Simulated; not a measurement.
## The (0001) surface of wurtzite AlN, Al-terminated, OH on every top atom (bottom of the slab: 3 H on 4 bottom sites)

All values below come from PBE (plane waves to 420 eV, PAW).

Set-up: 51 atoms, 14.2 Å thick at the start with caps and adatoms; mesh 4x4x1; 0.025 eV smearing; dipole correction on; 8 atoms held, the rest relaxed; no symmetry held; spin-polarised, ending with about 1.0 μB a cell, a value that depends on the mesh; orders that need a larger cell were not tried, no spin-orbit, no U. The slab shows no gap over 0.04 eV on its mesh. It is one candidate, not shown to be the stable structure of the face.

```yaml
work_function_of_the_top_face: 6.97 eV
energy_released_by_relaxation: 1.04 eV
cost: very roughly 60 core-minutes
```
